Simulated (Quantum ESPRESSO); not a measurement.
Checking a run of Quantum ESPRESSO on CdIn2S4 (Fd-3m, 14 atoms in the cell). The aim is a self-consistent single point with DFT, PBE, plane waves, GBRV 1.5 ultrasoft (PBE) pseudopotentials.

Cell that was meant: a = 7.6650 Å, b = 7.6650 Å, c = 7.6650 Å, α = 60.00°, β = 60.00°, γ = 60.00°.

Part of the input:

```fortran
Cd   112.4140  cd_pbe_v1.uspp.F.UPF
In   114.8180  in_pbe_v1.4.uspp.F.UPF
S     32.0600  s_pbe_v1.4.uspp.F.UPF
CELL_PARAMETERS bohr
   0.0000000000     5.4199990871     5.4199990871
   5.4199990871     0.0000000000     5.4199990871
   5.4199990871     5.4199990871     0.0000000000
ATOMIC_POSITIONS crystal
Cd    0.0000000000    0.0000000000    0.0000000000
Cd    0.2500000000    0.2500000000    0.2500000000
```

Output, abridged:

```
     Message from routine setup:
     using ibrav=0 with symmetry is DISCOURAGED, use correct ibrav instead
     G-vector sticks info
   [... lines left out ...]
        k(    8) = (   0.5656854   0.0000000   0.0000000), wk =   0.0960000
        k(    9) = (   0.0000000  -0.5656854   0.5656854), wk =   0.1920000
        k(   10) = (  -0.1414214  -0.4242641   0.7071068), wk =   0.3840000

     Dense  grid:    15185 G-vectors     FFT dimensions: (  36,  36,  36)

     Smooth grid:    10969 G-vectors     FFT dimensions: (  32,  32,  32)

     Initial potential from superposition of free atoms

     starting charge     116.9996, renormalised to     124.0000

     negative rho (up, down):  3.475E-02 0.000E+00
     Self-consistent Calculation

     iteration #  1     ecut=    40.00 Ry     beta= 0.70

     negative rho (up, down):  5.147E-02 0.000E+00

     total energy              =    -859.78718043 Ry
     estimated scf accuracy    <      10.57765911 Ry

     iteration #  2     ecut=    40.00 Ry     beta= 0.70

     negative rho (up, down):  6.674E-02 0.000E+00

     total energy              =    -862.16436208 Ry
     estimated scf accuracy    <       2.64235011 Ry

     iteration #  3     ecut=    40.00 Ry     beta= 0.70

     negative rho (up, down):  6.910E-02 0.000E+00

     total energy              =    -862.75608851 Ry
     estimated scf accuracy    <       0.71344832 Ry

   [... 6 blocks of this kind left out ...]

     iteration # 10     ecut=    40.00 Ry     beta= 0.70

     negative rho (up, down):  7.316E-02 0.000E+00

     total energy              =    -862.94325527 Ry
     estimated scf accuracy    <          3.7E-11 Ry

     iteration # 11     ecut=    40.00 Ry     beta= 0.70

     negative rho (up, down):  7.316E-02 0.000E+00
     End of self-consistent calculation

     the Fermi energy is    73.0902 ev

!    total energy              =    -862.94325527 Ry
     estimated scf accuracy    <          2.8E-12 Ry
     smearing contrib. (-TS)   =      -0.00107441 Ry
     internal energy E=F+TS    =    -862.94218086 Ry

     convergence has been achieved in  11 iterations

     negative rho (up, down):  7.316E-02 0.000E+00

     Forces acting on atoms (cartesian axes, Ry/au):

     atom    1 type  1   force =    -0.00000000    0.00000000    0.00000000
     atom    2 type  1   force =     0.00000000    0.00000000    0.00000000
     atom    3 type  2   force =    -0.00000000    0.00000000   -0.00000000
     atom    4 type  2   force =    -0.00000000    0.00000000    0.00000000
   [... lines left out ...]
     Total force =     7.852108     Total SCF correction =     0.000007
   [... lines left out ...]

     negative rho (up, down):  7.316E-02 0.000E+00
          total   stress  (Ry/bohr**3)                   (kbar)     P=    74487.71
   0.50635716  -0.00000000  -0.00000000        74487.71       -0.00       -0.00
  -0.00000000   0.50635716  -0.00000000           -0.00    74487.71       -0.00
  -0.00000000  -0.00000000   0.50635716           -0.00       -0.00    74487.71

   JOB DONE.
```

Can these results be used? Check the input.

The run is not sound. The fault is this: cell lengths typed in angstrom where bohr is read. Bohr and ångström differ by a factor of 1.89; the cell that the program reads is then far too large or far too small. To fix it, give the lengths in the unit that the key or card expects. The run converged in 11 iterations without an error; against the sound input the free energy rises by 91.2 eV/atom, the pressure goes from 3.59 to 7449 GPa, the largest force goes from 0.513 to 71.38 eV/Å and no clean gap remains on the mesh (levels overlap or are partly filled), against 1.35 eV before. The full log also holds: “c_bands:  2 eigenvalues not converged” and “c_bands:  1 eigenvalues not converged”.

The sound input it was made from differs as follows (other fixes are possible):
```diff
-CELL_PARAMETERS bohr
-   0.0000000000     5.4199990871     5.4199990871
-   5.4199990871     0.0000000000     5.4199990871
-   5.4199990871     5.4199990871     0.0000000000
+CELL_PARAMETERS angstrom
+   0.0000000000     5.4200000000     5.4200000000
+   5.4200000000     0.0000000000     5.4200000000
+   5.4200000000     5.4200000000     0.0000000000
```

With that input, the run converged in 12 iterations: free energy E − TS -13017.1572 eV; top of the valence band (on the code's own zero) 6.47 eV; gap on the k-point mesh 1.35 eV; pressure 3.59 GPa; largest force (vector length) 0.513 eV/Å (DFT, PBE, plane waves, GBRV 1.5 ultrasoft (PBE) pseudopotentials).

On the sound input: the starting cell has typed, rounded lattice constants, without a prior relaxation at this level. With a pressure of about 4 GPa the cell is away from its equilibrium volume at this level.
